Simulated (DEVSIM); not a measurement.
System: Pt/Ta2O5/p-Si capacitor, at 400 K.

```csv
layer (left to right),material,thickness (nm),Na (cm⁻³)
1,Ta2O5,4.50,-
2,Si,6500,7.8e15
```

Metal gate on the left, work function 5.6 eV. Fixed charge at the semiconductor interface 0 cm⁻² (in units of +e); interface traps 3.2e10 cm⁻² eV⁻¹, uniform in energy, neutral level at 0.5 of the gap above the valence band.

This is a model device: material constants are rounded textbook-type values typed into the input, and sizes, dopings and lifetimes were drawn at random. Values at 300 K; Nc and Nv go as T^1.5, mobilities as T to minus their exponent, the gap by Varshni's rule with the affinity fixed.

```tsv
parameter	Ta2O5	Si
gap (eV)	4.4	1.124
affinity (eV)	3.3	4.05
permittivity	24	11.7
Nc (cm⁻³)	-	2.86e19
Nv (cm⁻³)	-	3.1e19
Varshni α (eV/K)	-	0.000473
Varshni β (K)	-	636
```

Model (solved in DEVSIM): 1D Poisson equation in equilibrium, Boltzmann statistics, complete ionisation; no quantum confinement or tunnelling. Metal contacts follow the ideal Schottky-Mott rule: no Fermi-level pinning, no interface dipoles.

Base results: capacitance of the dielectric stack (μF/cm²) 4.72; threshold voltage (band bending 2φF) (V) 1.26; flat-band voltage (V) 0.75; minimum of the low-frequency capacitance (μF/cm²) 0.0510.

Problem. What follows from this one change: gate work function 5.6 → 5.75 eV?

Solution. capacitance of the dielectric stack little changed (4.72 μF/cm²); threshold voltage (band bending 2φF) 1.26 → 1.41 V; flat-band voltage 0.75 → 0.90 V; minimum of the low-frequency capacitance 0.0510 → 0.0490 μF/cm².

Problem. What follows from this one change: fixed charge 0 → 5.1e+12 cm^-2?

Solution. capacitance of the dielectric stack little changed (4.72 μF/cm²); threshold voltage (band bending 2φF) 1.26 → 1.09 V; flat-band voltage 0.75 → 0.58 V; minimum of the low-frequency capacitance 0.0510 → 0.0493 μF/cm².

Problem. What follows from this one change: Ta2O5 thickness 0.0045 → 0.0054 μm?

Solution. capacitance of the dielectric stack 4.72 → 3.94 μF/cm²; threshold voltage (band bending 2φF) little changed (1.26 V); flat-band voltage little changed (0.75 V); minimum of the low-frequency capacitance little changed (0.0510 μF/cm²).

Problem. What follows from this one change: substrate doping 7.8e+15 → 1.6e+16 cm^-3?

Solution. capacitance of the dielectric stack little changed (4.72 μF/cm²); threshold voltage (band bending 2φF) 1.26 → 1.29 V; flat-band voltage 0.75 → 0.73 V; minimum of the low-frequency capacitance 0.0510 → 0.0644 μF/cm².

Problem. What follows from this one change: interface trap density 3.2e+10 → 0 cm^-2 eV^-1?

Solution. capacitance of the dielectric stack little changed (4.72 μF/cm²); threshold voltage (band bending 2φF) little changed (1.26 V); flat-band voltage little changed (0.75 V); minimum of the low-frequency capacitance 0.0510 → 0.0460 μF/cm².
